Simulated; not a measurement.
# What tensor shear ε_xy = −1.76 % does to CoSi2

The reference is CoSi2 (space group Fm-3m, No. 225; a = 5.3606 Å; not spin-polarised; relaxed with 0.1 eV smearing). Axes: x, y, z lie along the cube axes.

Modification: a pure shear with ε_xy = ε_yx = -0.0176; the atoms relax in the strained cell.

All numbers come from an electronic-structure code, PBE, PAW, cutoff 420 eV, without spin-orbit coupling. Settings: 19×19×19 k-points, 0.1 eV Fermi–Dirac smearing.

```tsv
quantity	base	changed	shift
volume per atom	12.84 Å³	12.83 Å³	-0.004 Å³
space group	Fm-3m (No. 225)	Immm (No. 71)	–
shortest interatomic distance	2.321 Å	2.311 Å	-0.010 Å
energy relative to the base (free energy F)	0 meV/atom	+4.4 meV/atom	+4.4 meV/atom
pressure (mean of the normal stresses, compression positive)	0.0 GPa	0.1 GPa	+0.1 GPa
band gap	zero	zero	–
largest internal atomic displacement	–	0.029 Å	–
stress (xx, yy, zz, yz, xz, xy; compression positive)	–	(-0.1, -0.1, 0.4, 0.0, 0.0, 3.1) GPa	–
```

Cost of the whole job for the changed cell (relaxation, final SCF and bands): very roughly 3 core-minutes.

Whether these cells are dynamically stable was not tested. Starting moments died away, wholly or in part, for the base; another magnetic solution may exist. The final runs are not spin-polarised. An odd electron count without spin: CoSi2.
